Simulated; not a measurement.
The reference is C in the diamond structure (space group Fd-3m, No. 227; a = 3.554 Å). Axes: x, y, z lie along the cube axes.

Computed with PBEsol (plane waves to 420 eV, PAW, without spin-orbit coupling).

Before the change:

| Property | Value |
|---|---|
| Band gap | 4.03 eV |
| Valence-band top at Γ | 0.00, 0.00, 0.00 eV |

It is then changed as follows: a pure shear with ε_xy = ε_yx = 0.0029; the atoms relax in the strained cell.

Task: Predict the new band gap, energy relative to the base and valence-band top at Γ.

Result: The band gap drops by 0.01 eV to 4.02 eV; the energy grows by 0.3 meV/atom; the valence-band top at Γ (three highest levels, from the VBM) changes from 0.00, 0.00, 0.00 eV to 0.00, -0.01, -0.02 eV.

No phonon test of stability was made.

The program is a code for electronic structure.
